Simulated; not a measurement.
A structure of TaSe2 on WTe2 (WTe2 trigonal-prismatic (1H), a metastable form; TaSe2 trigonal-prismatic (1H); facing atoms over hollows or bridges; layers strained to one cell) off equilibrium:

```yaml
crystal:
  lattice:
    - [3.51016, 0.00000, 0.00000]
    - [-1.75508, 3.03989, 0.00000]
    - [0.00000, 0.00000, 28.08000]
  atoms:
    - { symbol: Te, position: [0.66667, 0.33333, 0.32051] }
    - { symbol: W, position: [0.33333, 0.66667, 0.38497] }
    - { symbol: Te, position: [0.66667, 0.33333, 0.44943] }
    - { symbol: Se, position: [0.00000, 0.00000, 0.55983] }
    - { symbol: Ta, position: [0.33333, 0.66667, 0.61966] }
    - { symbol: Se, position: [0.00000, 0.00000, 0.67949] }
```

All values below come from PBE+D3(BJ) (plane waves to 420 eV, PAW). No spin–orbit coupling; the runs are not spin-polarised. Its k-point mesh 15×15×1, Fermi–Dirac width 0.05 eV. A dipole correction is on.

### Question
What forces act on the atoms (eV/Å, in the order given)?

### Answer
```
atom     Fx     Fy      Fz
----  -----  -----  ------
Te1   0.000  0.000  -0.227
W2    0.000  0.000   0.077
Te3   0.000  0.000   0.177
Se4   0.000  0.000   0.431
Ta5   0.000  0.000  -0.188
Se6   0.000  0.000  -0.270
```
